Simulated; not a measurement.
End structure of the (0001) surface of W2C in its 1x1 cell (cut with top plane C, bottom plane 3 W), outermost plane spacing 1.18 Å in the ideal cut:

```
CELL_PARAMETERS angstrom
      5.24244     0.00000     0.00000
     -2.62122     4.54009     0.00000
      0.00000     0.00000    29.50000
ATOMIC_POSITIONS crystal
  W  0.00000 0.68541 0.28099
  W  0.31459 0.31459 0.28099
  W  0.68541 0.00000 0.28099
  C  0.33333 0.66667 0.31715
  C  0.66667 0.33333 0.31715
  W  0.00000 0.33025 0.35872
  W  0.33025 0.00000 0.35872
  W  0.66975 0.66975 0.35872
  C  0.00000 0.00000 0.39973
  W  0.00000 0.66453 0.43876
  W  0.33547 0.33547 0.43876
  W  0.66453 0.00000 0.43876
  C  0.33333 0.66667 0.48012
  C  0.66667 0.33333 0.48012
  W  0.00000 0.33606 0.52142
  W  0.33606 0.00000 0.52142
  W  0.66394 0.66394 0.52142
  C  0.00000 0.00000 0.56072
  W  0.00000 0.66986 0.60141
  W  0.33014 0.33014 0.60141
  W  0.66986 0.00000 0.60141
  C  0.33333 0.66667 0.64218
  C  0.66667 0.33333 0.64218
  W  0.00000 0.31907 0.68017
  W  0.31907 0.00000 0.68017
  W  0.68093 0.68093 0.68017
  C  0.00000 0.00000 0.71796
```

Set-up: 27 atoms, C9W18, 13.1 Å thick at the start; mesh 8x8x1; 0.1 eV smearing; dipole correction on; all atoms relaxed; symmetry of the start imposed; no spin, no spin-orbit, no U.

Problem. Predict the work function of the top face from the program with PBE.

Solution. 5.68 eV

Problem. Predict the surface energy (mean of two unlike faces) from PBE.

Solution. 2.98 J/m^2
